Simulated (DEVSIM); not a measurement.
Structure: TiN/AlN/n-Si capacitor, at 250 K.

```
layer (left to right)  material  thickness (nm)  Nd (cm⁻³)
---------------------  --------  --------------  ---------
1                           AlN            10.0          -
2                            Si            1500     1.4e17
```

Metal gate on the left, work function 4.7 eV. Fixed charge at the semiconductor interface -7.6e11 cm⁻² (in units of +e); no interface traps.

Constants are typed, rounded textbook-type inputs, not results; the design itself was drawn at random and stands for no fabricated device. Values at 300 K; Nc and Nv go as T^1.5, mobilities as T to minus their exponent, the gap by Varshni's rule with the affinity fixed.

```csv
parameter,AlN,Si
gap (eV),6.1,1.124
affinity (eV),1.9,4.05
permittivity,8.5,11.7
Nc (cm⁻³),-,2.86e19
Nv (cm⁻³),-,3.1e19
Varshni α (eV/K),-,0.000473
Varshni β (K),-,636
```

DEVSIM, 1D Poisson equation in equilibrium, Boltzmann statistics, complete ionisation; no quantum confinement or tunnelling. Metal contacts follow the ideal Schottky-Mott rule: no Fermi-level pinning, no interface dipoles.

Tabulate band edges, carrier densities and field at 0.0 V on the gate.

Energies count from the Fermi level of the right contact; mesh points crowd at the junctions.

```
x (μm)    Ec (eV)  Ev (eV)  n (cm⁻³)  p (cm⁻³)  field (V/cm)
--------  -------  -------  --------  --------  ------------
0.000       2.800   -3.300     < 1e2     < 1e2        -37000
0.001170    2.796   -3.304     < 1e2     < 1e2        -37000
0.003116    2.788   -3.312     < 1e2     < 1e2        -37000
0.006220    2.777   -3.323     < 1e2     < 1e2        -37000
0.009020    2.766   -3.334     < 1e2     < 1e2        -37000
0.01004     0.612   -0.524   9900000     6.5e8       -140000
0.01137     0.593   -0.543     2.4e7     2.7e8       -140000
0.01559     0.535   -0.601     3.5e8     1.8e7       -130000
0.02306     0.442   -0.694    2.6e10    240000       -120000
0.03779     0.295   -0.841    2.5e13       260        -84000
0.06980     0.133   -1.004    4.6e16     < 1e2        -20000
0.1715      0.109   -1.027    1.4e17     < 1e2           ≈ 0
0.3400      0.109   -1.027    1.4e17     < 1e2           ≈ 0
0.7062      0.109   -1.027    1.4e17     < 1e2           ≈ 0
1.200       0.109   -1.027    1.4e17     < 1e2           ≈ 0
1.363       0.109   -1.027    1.4e17     < 1e2           ≈ 0
1.438       0.109   -1.027    1.4e17     < 1e2           ≈ 0
1.477       0.109   -1.027    1.4e17     < 1e2           ≈ 0
1.498       0.109   -1.027    1.4e17     < 1e2           ≈ 0
1.505       0.109   -1.027    1.4e17     < 1e2           ≈ 0
1.508       0.109   -1.027    1.4e17     < 1e2           ≈ 0
1.510       0.109   -1.027    1.4e17     < 1e2           ≈ 0
```
